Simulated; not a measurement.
Consider a (111) superlattice of 11 double layers of AlSb and 4 of InP (both in the zinc blende type), in-plane lattice that of GaSb; the cell holds Al11Sb11In4P4.

Computed with PBE (plane waves to 420 eV, PAW). Spin–orbit coupling is left out; with elements this heavy it can move edges by tenths of an eV. Its k-point mesh 6×6×1, Fermi–Dirac width 0.01 eV.

### Question
Predict its period and gap.

### Answer
```
Item                                                                                                                  Result
------------------------------------------------------------------  --------------------------------------------------------
period                                                                                                               53.03 Å
in-plane lattice vector                                                                                              4.395 Å
PBE gap of the superlattice over the mesh and listed points off it  under 0.05 eV, a closing that PBE's small gaps can cause
```
